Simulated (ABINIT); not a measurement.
Worked example: self-consistent single point of Ca2Sn (Fm-3m, 3 atoms in the cell) in ABINIT

Level of theory: LDA (PW92), norm-conserving pseudopotentials (PseudoDojo nc-sr-04 LDA standard) (plane waves; ABINIT).

This input was run:

```
# Ca2Sn, PseudoDojo nc-sr-04 LDA standard
pp_dirpath "./"
pseudos "Ca.upf, Sn.upf"
acell 9.9548566830 9.9548566830 9.9548566830
rprim
        -0.0000000000    0.7071067812    0.7071067812
         0.7071067812    0.0000000000    0.7071067812
         0.7071067812    0.7071067812   -0.0000000000
natom 3
ntypat 2
znucl 20 50
typat 1 1 2
xred
         0.7500000000    0.7500000000    0.7500000000
         0.2500000000    0.2500000000    0.2500000000
         0.0000000000    0.0000000000    0.0000000000
ecut 36 Ha
occopt 7
tsmear 0.00183747
nband 23
kptopt 1
ngkpt 7 7 7
nshiftk 1
shiftk 0 0 0
nstep 80
tolvrs 1.0e-10
prtwf 0
prtden 0
enunit 2
```

Output, abridged:

```
 Symmetries : space group Fm -3 m (#225); Bravais cF (face-center cubic)

 -outvars: echo values of preprocessed input variables --------
            acell      9.9548566830E+00  9.9548566830E+00  9.9548566830E+00 Bohr
             ecut      3.60000000E+01 Hartree
           enunit           2
              ixc       -1012
         kptrlatt        7    0    0      0    7    0      0    0    7
          kptrlen      6.96839968E+01
            natom           3
            nband          23
            ngfft          54      54      54
             nkpt          20
            nstep          80
             nsym          48
           ntypat           2
           occopt           7
            rprim     -0.0000000000E+00  7.0710678120E-01  7.0710678120E-01
                       7.0710678120E-01  0.0000000000E+00  7.0710678120E-01
                       7.0710678120E-01  7.0710678120E-01 -0.0000000000E+00
          spgroup         225
           tolvrs      1.00000000E-10
           tsmear      1.83747000E-03 Hartree
            typat      1  1  2
             xred      7.5000000000E-01  7.5000000000E-01  7.5000000000E-01
                       2.5000000000E-01  2.5000000000E-01  2.5000000000E-01
                       0.0000000000E+00  0.0000000000E+00  0.0000000000E+00
            znucl       20.00000   50.00000

== DATASET  1 ==================================================================

 Real(R)+Recip(G) space primitive vectors, cartesian coordinates (Bohr,Bohr^-1):
 R(1)=  0.0000000  7.0391467  7.0391467  G(1)= -0.0710313  0.0710313  0.0710313
 R(2)=  7.0391467  0.0000000  7.0391467  G(2)=  0.0710313 -0.0710313  0.0710313
 R(3)=  7.0391467  7.0391467  0.0000000  G(3)=  0.0710313  0.0710313 -0.0710313
 Unit cell volume ucvol=  6.9757360E+02 bohr^3
 Angles (23,13,12)=  6.00000000E+01  6.00000000E+01  6.00000000E+01 degrees

 getcut: wavevector=  0.0000  0.0000  0.0000  ngfft=  54  54  54
         ecut(hartree)=     36.000   => boxcut(ratio)=   2.00905

12 -1012 2 -1 1724                            pspcod,pspxc,lmax,lloc,mmax
     nproj     2     2     2

12 -1012 2 -1 1608                            pspcod,pspxc,lmax,lloc,mmax
     nproj     2     2     2

   1.95529140E+03                                ecore*ucvol(ha*bohr**3)

_setup2: Arith. and geom. avg. npw (full set) are    7194.289    7194.269

--- !BeginCycle
solver: {iscf: 7, nstep: 80, nline: 4, wfoptalg: 0, }
tolerances: {tolvrs: 1.00E-10, }
...

     iter   Etot(hartree)      deltaE(h)  residm     vres2
 ETOT  1  -155.51301372613    -1.555E+02 5.193E-01 9.724E+01
 ETOT  2  -155.99976293713    -4.867E-01 1.702E-02 2.043E+01
 ETOT  3  -156.00138181898    -1.619E-03 5.453E-03 6.023E+00
 ETOT  4  -156.00200528723    -6.235E-04 2.365E-03 6.573E-01
 ETOT  5  -156.00204210493    -3.682E-05 1.550E-03 1.824E-01
 ETOT  6  -156.00206001889    -1.791E-05 1.370E-03 6.950E-03
   [... 3 lines left out ...]
 ETOT 10  -156.00206099602    -1.382E-09 4.857E-04 7.254E-08
 ETOT 11  -156.00206099622    -1.965E-10 3.263E-04 8.631E-08
 ETOT 12  -156.00206099627    -5.460E-11 2.216E-04 4.959E-10
 ETOT 13  -156.00206099626     8.981E-12 2.824E-04 2.138E-09
 ETOT 14  -156.00206099627    -6.509E-12 1.639E-04 3.943E-11

 At SCF step   14       vres2   =  3.94E-11 < tolvrs=  1.00E-10 =>converged.

 Cartesian components of stress tensor (hartree/bohr^3)
  sigma(1 1)=  4.17031215E-05  sigma(3 2)=  0.00000000E+00
  sigma(2 2)=  4.17031215E-05  sigma(3 1)=  0.00000000E+00
  sigma(3 3)=  4.17031215E-05  sigma(2 1)=  0.00000000E+00

 ----iterations are completed or convergence reached----

 reduced coordinates (array xred) for    3 atoms
       0.750000000000      0.750000000000      0.750000000000
       0.250000000000      0.250000000000      0.250000000000
       0.000000000000      0.000000000000      0.000000000000
 cartesian forces (eV/Angstrom) at end:
    1      0.00000000000000    -0.00000000000000     0.00000000000000
    2      0.00000000000000    -0.00000000000000     0.00000000000000
    3     -0.00000000000000     0.00000000000000    -0.00000000000000
 frms,max,avg= 4.8973973E-30 6.7232105E-30   0.000E+00  0.000E+00  0.000E+00 e/A
 length scales=  9.954856683000  9.954856683000  9.954856683000 bohr
              =  5.267883271423  5.267883271423  5.267883271423 angstroms
 Fermi (or HOMO) energy (hartree) =   0.14034   Average Vxc (hartree)=  -0.32404
 Eigenvalues (hartree) for nkpt=  20  k points:
 kpt#   1, nband= 23, wtk=  0.00292, kpt=  0.0000  0.0000  0.0000 (reduced coord)
  -1.35568   -1.35465   -0.66842   -0.66842   -0.66842   -0.66431   -0.66431   -0.66431
  -0.58651   -0.58651   -0.58651   -0.58612   -0.58612   -0.11464    0.12122    0.12122
   0.12122    0.19570    0.19798    0.19798    0.29967    0.29967    0.29968
      occupation numbers for kpt#   1
   2.00000    2.00000    2.00000    2.00000    2.00000    2.00000    2.00000    2.00000
   2.00000    2.00000    2.00000    2.00000    2.00000    2.00000    2.00000    2.00000
   2.00000    0.00000    0.00000    0.00000    0.00000    0.00000    0.00000
 prteigrs : prtvol=0 or 1, do not print more k-points.

 Fermi (or HOMO) energy (eV) =   3.81897   Average Vxc (eV)=  -8.81746
 Eigenvalues (   eV  ) for nkpt=  20  k points:
 kpt#   1, nband= 23, wtk=  0.00292, kpt=  0.0000  0.0000  0.0000 (reduced coord)
 -36.89006  -36.86182  -18.18854  -18.18854  -18.18854  -18.07688  -18.07688  -18.07688
 -15.95970  -15.95970  -15.95970  -15.94909  -15.94909   -3.11954    3.29869    3.29869
   3.29869    5.32540    5.38733    5.38733    8.15443    8.15454    8.15473
 prteigrs : prtvol=0 or 1, do not print more k-points.

--- !EnergyTerms
comment             : Components of total free energy in Hartree
kinetic             :  7.31199881662410E+01
hartree             :  4.19592941405590E+01
xc                  : -3.62237019094670E+01
Ewald energy        : -8.81724809548421E+01
psp_core            :  2.80298937185809E+00
local_psp           : -1.33715080032712E+02
non_local_psp       : -1.57730697779080E+01
internal            : -1.56002060996271E+02
'-kT*entropy'       : -1.81955109679544E-16
total_energy        : -1.56002060996271E+02
total_energy_eV     : -4.24503196472066E+03
band_energy         : -1.88413893876270E+01
...

-Cartesian components of stress tensor (GPa)         [Pressure= -1.2269E+00 GPa]
- sigma(1 1)=  1.22694799E+00  sigma(3 2)=  0.00000000E+00
- sigma(2 2)=  1.22694799E+00  sigma(3 1)=  0.00000000E+00
- sigma(3 3)=  1.22694799E+00  sigma(2 1)=  0.00000000E+00

 Calculation completed.
```

The run converged in 14 iterations.

The starting cell comes from a database of computed structures (which also holds hypothetical and non-ambient phases and stackings), without a prior relaxation at this level. Its lattice was rescaled by a random factor within 2.5 % of one.

Cost on one core of a shared machine: roughly 3 min.
